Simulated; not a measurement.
Consider interstitial Li in tetragonal SrTiO3, charge state +1. All values below come from PBE, PAW (plane waves to 420 eV).

80-site cell at the relaxed PBE lattice, one k-point at (0.250, 0.250, 0.250), smearing 0.01 eV, spin-restricted, no finite-size correction. Energies are static. The charge state is imposed; whether it is stable for some Fermi level was not computed. Sites that were not tried may lie lower.

Barriers: single points on a 2×2×2 k-point mesh shifted by half a step at the bands' geometries.

A. a concerted move, in which Li travels most; the atom moves 2.76 Å along (0.26, -0.24, 0.24) of the unit cell; the moving atom starts with neighbours 2 O at 1.90, 2 O at 1.91; Sr at 2.38, Sr at 2.40 Å and ends with O at 1.89, 3 O at 1.91; Sr at 2.31, Sr at 2.34 Å; saddle order not checked.
B. a concerted move, in which Li travels most; the atom moves 2.82 Å along (0.51, 0.00, -0.01) of the unit cell; the moving atom starts with neighbours 2 O at 1.90, 2 O at 1.91; Sr at 2.38, Sr at 2.40 Å and ends with 4 O at 1.91; Sr at 2.38, Sr at 2.40 Å; saddle order not checked.

Question: Order them by forward barrier (lowest first) at the level PBE, PAW.

Answer: A (0.53 eV), B (0.69 eV)
